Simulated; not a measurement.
Band offsets of ZnS less Si at a (110) junction, both in the zinc blende type on the lattice of Si, plain interfaces, from a 7/7 superlattice relaxed at PBE. r2SCAN ran on that geometry. HSE06 ran only on the bulk cells of Si and strained ZnS as relaxed at PBE, on a coarser mesh, and the line-up of potentials across the junction is PBE's.

Methods: PBE (plane waves to 420 eV, PAW); r2SCAN (plane waves to 500 eV, PAW); HSE06 (plane waves to 420 eV, PAW). Geometries and values that name no level are of the first. Spin–orbit coupling is left out; PBE gaps are too small against experiment. Its k-point mesh 6×5×1, Fermi–Dirac width 0.01 eV. HSE06 ran on meshes of its own (5×4×5); its edges and gaps are taken over the mesh and over extra points off it, mostly where PBE has its edges.

```csv
level,valence offset (eV),conduction offset (eV),alignment
PBE,-1.31,+0.06,–
r2SCAN,-1.45,+0.28,type I
"HSE06 edges, PBE line-up",(withheld),(withheld),(withheld)
```

**Question.** Some entries are withheld; supply them.

**Answer.** 
- HSE06 edges, PBE line-up, valence offset (eV): -1.70
- HSE06 edges, PBE line-up, conduction offset (eV): +0.31
- HSE06 edges, PBE line-up, alignment: type I

Against the last row, PBE's valence offset differs by +0.39 eV and its conduction offset by -0.25 eV (PBE less that row).
